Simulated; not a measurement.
AlP (R3m), PBE with spin-orbit coupling, rigid bands: Condition of this run: biaxial stress in (111) of 2.8 GPa (compression positive) (the target of the relaxation). band gap 1.45 eV, N_c = 1.80e19 cm⁻³ and N_v = 2.94e19 cm⁻³ at 300 K, conductivity masses of 0.337 mₑ (electrons) and 0.615 mₑ (holes). Take k_BT = 0.02585 eV.

**Question.** A film of it is 5 nm thick. Estimate the confinement energies in an infinite well.

**Answer.** ħ²π²/(2m t²) = 0.376 eV·nm²/(m/mₑ × t²) gives 44.6 meV for electrons and 24.5 meV for holes, so the gap would widen to about 1.52 eV. Finite barriers and nonparabolic bands lower this, and with several valleys or bands the heaviest mass along the normal sets the lowest level, not this average.

**Question.** What thermal injection velocity √(2k_BT/πm) limits a ballistic channel?

**Answer.** 9.27e6 cm/s for electrons and 6.86e6 cm/s for holes, a ratio of √(m_h/m_e) = 1.35, for dilute carriers.

**Question.** Find the intrinsic carrier density and the intrinsic Fermi level.

**Answer.** n_i = √(N_c N_v) exp(−E_g/2k_BT) = 2.30e19 × exp(−28.04) = 1.5e7 cm⁻³. The level lies (k_BT/2) ln(N_v/N_c) = 6 meV from mid-gap (positive towards the conduction band). Each 0.1 eV added to the gap lowers n_i by a factor of 6.9.

Rigid, parabolic bands with the computed gap; masses take one relaxation time for all states. Geometry: cell and atoms relaxed with PBEsol.
